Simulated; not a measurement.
**(ZnTe)2/(CdTe)4 zinc blende (001) superlattice on ZnTe**

A (001) superlattice of 2 double layers of ZnTe and 4 of CdTe (both in the zinc blende type), in-plane lattice that of ZnTe; the cell holds Zn2Te6Cd4.

Level of theory: PBE (plane waves to 420 eV, PAW). Spin–orbit coupling is left out; with elements this heavy it can move edges by tenths of an eV. Its k-point mesh 6×6×1, Fermi–Dirac width 0.01 eV.

```
Property                                                                                 Value
-----------------------------------------------------------------------  ---------------------
period                                                                                 20.51 Å
in-plane lattice vector                                                                4.370 Å
strain of bulk CdTe held on this lattice, in plane and along the normal  -6.61 %, then +8.23 %
PBE gap of the superlattice over the mesh and listed points off it                     0.62 eV
```

```yaml
crystal:
  lattice:
    - [4.36992, 0.00000, 0.00000]
    - [0.00000, 4.36992, 0.00000]
    - [0.00000, 0.00000, 20.50833]
  atoms:
    - { symbol: Zn, position: [0.00000, 0.00000, 0.00169] }
    - { symbol: Te, position: [0.50000, 0.00000, 0.07711] }
    - { symbol: Zn, position: [0.50000, 0.50000, 0.15253] }
    - { symbol: Te, position: [0.00000, 0.50000, 0.22735] }
    - { symbol: Cd, position: [0.00000, 0.00000, 0.31514] }
    - { symbol: Te, position: [0.50000, 0.00000, 0.40241] }
    - { symbol: Cd, position: [0.50000, 0.50000, 0.48975] }
    - { symbol: Te, position: [0.00000, 0.50000, 0.57711] }
    - { symbol: Cd, position: [0.00000, 0.00000, 0.66447] }
    - { symbol: Te, position: [0.50000, 0.00000, 0.75181] }
    - { symbol: Cd, position: [0.50000, 0.50000, 0.83909] }
    - { symbol: Te, position: [0.00000, 0.50000, 0.92688] }
```
